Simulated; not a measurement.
# AgCl: pressure series

The parent structure is AgCl in the rock salt structure (space group Fm-3m, No. 225; a = 5.5450 Å).

Cell and atoms are relaxed at each pressure.

Method: r2SCAN, PAW, cutoff 500 eV, no spin-orbit coupling.

```tsv
variant	electron mass	volume per atom	width of the top valence band	smallest direct gap
base	0.29 mₑ (at Γ)	21.31 Å³	2.40 eV	3.57 eV
pressure −2 GPa	0.29 mₑ (at Γ)	___	___	___
pressure −1 GPa	0.29 mₑ (at Γ)	21.76 Å³	2.32 eV	3.50 eV
pressure 1.8 GPa	0.28 mₑ (at Γ)	20.63 Å³	2.54 eV	3.69 eV
pressure 4.2 GPa	0.28 mₑ (at Γ)	19.88 Å³	2.71 eV	3.84 eV
pressure 9 GPa	0.28 mₑ (at Γ)	18.75 Å³	2.99 eV	4.09 eV
pressure 18 GPa	0.28 mₑ (at Γ)	17.30 Å³	3.38 eV	4.08 eV
pressure 30 GPa	0.28 mₑ (at Γ)	16.03 Å³	3.78 eV	3.77 eV
pressure 45 GPa	0.28 mₑ (at Γ)	14.92 Å³	4.18 eV	3.45 eV
pressure 60 GPa	0.58 mₑ along k, 0.32 mₑ across (at X)	14.12 Å³	4.51 eV	3.16 eV
```

What belongs in the blanks?


- pressure −2 GPa, volume per atom: 22.28 Å³
- pressure −2 GPa, width of the top valence band: 2.22 eV
- pressure −2 GPa, smallest direct gap: 3.42 eV

Load acts through the strain it causes; cell and atoms are relaxed under it. Masses are band curvatures over ±0.01 Å⁻¹ around the edge. Along k means along the line from Γ to the band edge. Whether these cells are dynamically stable was not tested. No other phases were tried under pressure.
